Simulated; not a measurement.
The reference is Cu3N (space group Pm-3m, No. 221; a = 3.7649 Å). Axes: x, y, z lie along the cube axes.

Computed with PBEsol (PAW; 420 eV plane waves; spin-orbit coupling left out).

Before the change:

Pressure: 0.0 GPa
Shortest interatomic distance: 1.882 Å

The change: the cell is compressed by 2.40 % along z with no lateral relaxation; the atoms relax in the strained cell.

Predict the new pressure.

The pressure (mean of the normal stresses, compression positive) goes from zero to 3.6 GPa.

Stability against distortions was not tested. The final runs are not spin-polarised. Gaps under 0.05 eV, about the width of the smearing, are given as zero.
